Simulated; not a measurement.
By PBEsol, the system below comes out a metal.

A figure of merit of an interconnect metal is its ballistic conductance per area.

Input:

```xyz
4
Lattice="2.7664 0.0000 0.0000 -1.3832 2.3958 0.0000 0.0000 0.0000 9.2070" Properties=species:S:1:pos:R:3 pbc="T T T"
Re     0.0000     0.0000     0.0000
Re     0.0000     0.0000     4.6035
Re     0.0000     1.5972     2.3018
Re     1.3832     0.7986     6.9053
```

Space group of this cell: P6_3/mmc. It is rhenium in a hypothetical double-hcp (ABAC) stacking; the real metal is hcp. The cell is strained (lengths along the current scaled by 1.03, ions clamped); by PBEsol its mean pressure is -16.4 GPa.

The current flows along the normal of the first two printed cell vectors, the (001) (indices of the unstrained crystal) plane of the conventional cell. No spin-orbit coupling; the value is a mean over 0.1 eV about the Fermi level.

Problem. Give the ballistic conductance per area that PBEsol yields.

Solution. 1.1 × 10¹⁵ S/m² for both spins.
